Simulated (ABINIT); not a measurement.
## Worked example: self-consistent single point of Ga₂Pt (Fm-3m, 3 atoms in the cell) in ABINIT

Method of the run: PBEsol, norm-conserving pseudopotentials (PseudoDojo nc-sr-04 PBEsol standard) (plane waves; ABINIT).

The input file:

```
# Ga2Pt, PseudoDojo nc-sr-04 PBEsol standard
pp_dirpath "./"
pseudos "Ga.upf, Pt.upf"
acell 3*1.0 Angstrom
rprim
         0.0000000000    2.9679200000    2.9679200000
         2.9679200000    0.0000000000    2.9679200000
         2.9679200000    2.9679200000    0.0000000000
natom 3
ntypat 2
znucl 31 78
typat 1 1 2
xcart
         8.4128339397    8.4128339397    8.4128339397
         2.8042779799    2.8042779799    2.8042779799
         0.0000000000    0.0000000000    0.0000000000
ecut 42 Ha
occopt 7
tsmear 0.272 eV
nband 29
kptopt 1
ngkpt 8 8 8
nshiftk 1
shiftk 0 0 0
nstep 60
toldfe 1.0e-09
prtwf 0
prtden 0
enunit 1
```

Output, abridged:

```
 Symmetries : space group Fm -3 m (#225); Bravais cF (face-center cubic)

 -outvars: echo values of preprocessed input variables --------
            acell      1.8897261329E+00  1.8897261329E+00  1.8897261329E+00 Bohr
             ecut      4.20000000E+01 Hartree
           enunit           1
              ixc     -116133
         kptrlatt        8    0    0      0    8    0      0    0    8
          kptrlen      6.34535675E+01
            natom           3
            nband          29
            ngfft          48      48      48
             nkpt          29
            nstep          60
             nsym          48
           ntypat           2
           occopt           7
            rprim      0.0000000000E+00  2.9679200000E+00  2.9679200000E+00
                       2.9679200000E+00  0.0000000000E+00  2.9679200000E+00
                       2.9679200000E+00  2.9679200000E+00  0.0000000000E+00
          spgroup         225
           toldfe      1.00000000E-09 Hartree
           tsmear      9.99581651E-03 Hartree
            typat      1  1  2
             xred      7.5000000000E-01  7.5000000000E-01  7.5000000000E-01
                       2.5000000000E-01  2.5000000000E-01  2.5000000000E-01
                       0.0000000000E+00  0.0000000000E+00  0.0000000000E+00
            znucl       31.00000   78.00000

== DATASET  1 ==================================================================

 Real(R)+Recip(G) space primitive vectors, cartesian coordinates (Bohr,Bohr^-1):
 R(1)=  0.0000000  5.6085560  5.6085560  G(1)= -0.0891495  0.0891495  0.0891495
 R(2)=  5.6085560  0.0000000  5.6085560  G(2)=  0.0891495 -0.0891495  0.0891495
 R(3)=  5.6085560  5.6085560  0.0000000  G(3)=  0.0891495  0.0891495 -0.0891495
 Unit cell volume ucvol=  3.5284435E+02 bohr^3
 Angles (23,13,12)=  6.00000000E+01  6.00000000E+01  6.00000000E+01 degrees

 getcut: wavevector=  0.0000  0.0000  0.0000  ngfft=  48  48  48
         ecut(hartree)=     42.000   => boxcut(ratio)=   2.07437

12 -116133 2 -1 1902                          pspcod,pspxc,lmax,lloc,mmax
     nproj     2     2     2     0

12 -116133 3 -1 1358                          pspcod,pspxc,lmax,lloc,mmax
     nproj     2     2     2     2

   3.32462122E+03                                ecore*ucvol(ha*bohr**3)

_setup2: Arith. and geom. avg. npw (full set) are    4587.623    4587.606

--- !BeginCycle
solver: {iscf: 7, nstep: 60, nline: 4, wfoptalg: 0, }
tolerances: {toldfe: 1.00E-09, }
...

     iter   Etot(hartree)      deltaE(h)  residm     vres2
 ETOT  1  -282.00020780041    -2.820E+02 5.854E-01 1.737E+02
 ETOT  2  -283.29745170235    -1.297E+00 4.955E-02 1.719E+02
 ETOT  3  -283.32085685529    -2.341E-02 1.713E-02 1.502E+01
 ETOT  4  -283.32264231500    -1.785E-03 1.183E-02 1.768E+00
 ETOT  5  -283.32283155388    -1.892E-04 3.131E-03 1.429E-01
 ETOT  6  -283.32284757697    -1.602E-05 1.469E-03 2.868E-03
 ETOT  7  -283.32284783602    -2.590E-07 6.992E-04 7.916E-05
 ETOT  8  -283.32284783883    -2.810E-09 1.043E-03 8.679E-06
 ETOT  9  -283.32284783984    -1.006E-09 4.912E-04 7.642E-09
 ETOT 10  -283.32284783983     1.262E-11 6.858E-04 8.669E-11
 ETOT 11  -283.32284783983     1.876E-12 2.919E-04 4.215E-12

 At SCF step   11, etot is converged :
  for the second time, diff in etot=  1.876E-12 < toldfe=  1.000E-09

 Cartesian components of stress tensor (hartree/bohr^3)
  sigma(1 1)=  2.48870178E-05  sigma(3 2)=  0.00000000E+00
  sigma(2 2)=  2.48870178E-05  sigma(3 1)=  0.00000000E+00
  sigma(3 3)=  2.48870178E-05  sigma(2 1)=  0.00000000E+00

 ----iterations are completed or convergence reached----

 reduced coordinates (array xred) for    3 atoms
       0.750000000000      0.750000000000      0.750000000000
       0.250000000000      0.250000000000      0.250000000000
       0.000000000000      0.000000000000      0.000000000000
 cartesian forces (eV/Angstrom) at end:
    1     -0.00000000000000    -0.00000000000000     0.00000000000000
    2     -0.00000000000000    -0.00000000000000     0.00000000000000
    3     -0.00000000000000     0.00000000000000    -0.00000000000000
 frms,max,avg= 1.6111820E-27 3.2916702E-27   0.000E+00  0.000E+00  0.000E+00 e/A
 length scales=  1.889726132886  1.889726132886  1.889726132886 bohr
              =  1.000000000000  1.000000000000  1.000000000000 angstroms
 Fermi (or HOMO) energy (eV) =   8.50731   Average Vxc (eV)= -12.11575
 Eigenvalues (   eV  ) for nkpt=  29  k points:
 kpt#   1, nband= 29, wtk=  0.00195, kpt=  0.0000  0.0000  0.0000 (reduced coord)
 -90.36580  -44.49823  -44.49823  -44.49823   -6.50339   -6.50339   -6.40305   -6.40305
  -6.40305   -6.23635   -6.23635   -6.23635   -6.10090   -6.10090   -2.55448    3.52955
   3.52955    3.52955    5.23866    5.23866    8.56811   13.66538   13.66538   13.66538
  13.67206   13.67206   13.67207   14.69306   14.69306
 prteigrs : prtvol=0 or 1, do not print more k-points.

--- !EnergyTerms
comment             : Components of total free energy in Hartree
kinetic             :  1.62748332476915E+02
hartree             :  6.77708034212033E+01
xc                  : -6.51207586733701E+01
Ewald energy        : -1.85168895866702E+02
psp_core            :  9.42234492378408E+00
local_psp           : -2.04615427564101E+02
non_local_psp       : -6.83573853783096E+01
internal            : -2.83320986660581E+02
'-kT*entropy'       : -1.86117924456514E-03
total_energy        : -2.83322847839825E+02
total_energy_eV     : -7.70960676887786E+03
band_energy         : -1.86392154631132E+01
...

-Cartesian components of stress tensor (GPa)         [Pressure= -7.3220E-01 GPa]
- sigma(1 1)=  7.32201220E-01  sigma(3 2)=  0.00000000E+00
- sigma(2 2)=  7.32201220E-01  sigma(3 1)=  0.00000000E+00
- sigma(3 3)=  7.32201220E-01  sigma(2 1)=  0.00000000E+00

 Calculation completed.
```

The run converged in 11 iterations.

The starting cell comes from a database of computed structures (which also holds hypothetical and non-ambient phases and stackings), without a prior relaxation at this level. Spin polarisation is off.

Cost on one core of a shared machine: roughly 2 min.
